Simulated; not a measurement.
Start of a relaxation of (GaAs)5/(ZnSe)9 zinc blende (110) superlattice on GaAs (the substrate's cell is 0.1 % off cubic on its mesh, so the two in-plane strains differ):

```xyz
28
Lattice="4.0642 0.0000 0.0000 0.0000 5.7418 0.0000 0.0000 0.0000 28.3951" Properties=species:S:1:pos:R:3 pbc="T T T"
Ga     0.0000     0.0000     0.0000
As     2.0321     1.4354     0.0000
Ga     2.0321     2.8709     2.0321
As     0.0000     4.3063     2.0321
Ga     0.0000     0.0000     4.0642
As     2.0321     1.4354     4.0642
Ga     2.0321     2.8709     6.0963
As     0.0000     4.3063     6.0963
Ga     0.0000     0.0000     8.1283
As     2.0321     1.4354     8.1283
Zn     2.0321     2.8709    10.1574
Se     0.0000     4.3063    10.1574
Zn     0.0000     0.0000    12.1835
Se     2.0321     1.4354    12.1835
Zn     2.0321     2.8709    14.2096
Se     0.0000     4.3063    14.2096
Zn     0.0000     0.0000    16.2356
Se     2.0321     1.4354    16.2356
Zn     2.0321     2.8709    18.2617
Se     0.0000     4.3063    18.2617
Zn     0.0000     0.0000    20.2878
Se     2.0321     1.4354    20.2878
Zn     2.0321     2.8709    22.3139
Se     0.0000     4.3063    22.3139
Zn     0.0000     0.0000    24.3400
Se     2.0321     1.4354    24.3400
Zn     2.0321     2.8709    26.3660
Se     0.0000     4.3063    26.3660
```

Computed with PBE (plane waves to 420 eV, PAW). Spin–orbit coupling is left out. Its k-point mesh 8×6×1, Fermi–Dirac width 0.01 eV.

Held fixed: cell quantities a, b, angles; free forces relaxed under 0.02 eV/Å.

Question: What does it relax into, and how much energy is released?

Answer: The energy falls by 0.081 eV, and the end has space group Pmm2, which the start had and the run cannot lower.

```xyz
28
Lattice="4.0642 0.0000 0.0000 0.0000 5.7418 0.0000 0.0000 0.0000 28.4033" Properties=species:S:1:pos:R:3 pbc="T T T"
Ga     0.0000    -0.0169     0.0685
As     2.0321     1.3872    -0.0246
Ga     2.0321     2.7682     2.0278
As     0.0000     4.2062     2.0335
Ga     0.0000    -0.0893     4.0653
As     2.0321     1.3469     4.0653
Ga     2.0321     2.7682     6.1029
As     0.0000     4.2062     6.0971
Ga     0.0000    -0.0169     8.0621
As     2.0321     1.3872     8.1553
Zn     2.0321     2.8542    10.1162
Se     0.0000     4.3296    10.1685
Zn     0.0000     0.0596    12.1919
Se     2.0321     1.4863    12.2004
Zn     2.0321     2.9210    14.2229
Se     0.0000     4.3531    14.2122
Zn     0.0000     0.0489    16.2400
Se     2.0321     1.4812    16.2446
Zn     2.0321     2.9206    18.2670
Se     0.0000     4.3531    18.2670
Zn     0.0000     0.0489    20.2939
Se     2.0321     1.4812    20.2894
Zn     2.0321     2.9210    22.3110
Se     0.0000     4.3531    22.3217
Zn     0.0000     0.0596    24.3420
Se     2.0321     1.4863    24.3336
Zn     2.0321     2.8542    26.4178
Se     0.0000     4.3296    26.3654
```
